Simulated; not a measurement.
# A computed series for Sn: response to strain

The reference is Sn in the diamond structure (space group Fd-3m, No. 227; a = 6.566 Å). Axes: x, y, z lie along the cube axes.

Strains are applied to the cell and any free atomic positions relax; under biaxial strain the out-of-plane vector relaxes too.

Level of theory: r2SCAN (PAW, no spin-orbit coupling).

Candidates:
(a) biaxial strain −2.50 %, plane normal [001], relaxed out of plane
(b) biaxial strain −3.00 %, plane normal [001], relaxed out of plane
(c) biaxial strain −1.50 %, plane normal [001], relaxed out of plane
(d) biaxial strain −1.00 %, plane normal [001], relaxed out of plane

Notes on the quantities. energy relative to the base: free energy F.

Problem. Order them by energy relative to the base, highest first.

Solution. (b) biaxial strain −3.00 %, plane normal [001], relaxed out of plane (+15 meV/atom), (a) biaxial strain −2.50 %, plane normal [001], relaxed out of plane (+10 meV/atom), (c) biaxial strain −1.50 %, plane normal [001], relaxed out of plane (+3.5 meV/atom), (d) biaxial strain −1.00 %, plane normal [001], relaxed out of plane (+1.6 meV/atom)

Stability against distortions was not tested.
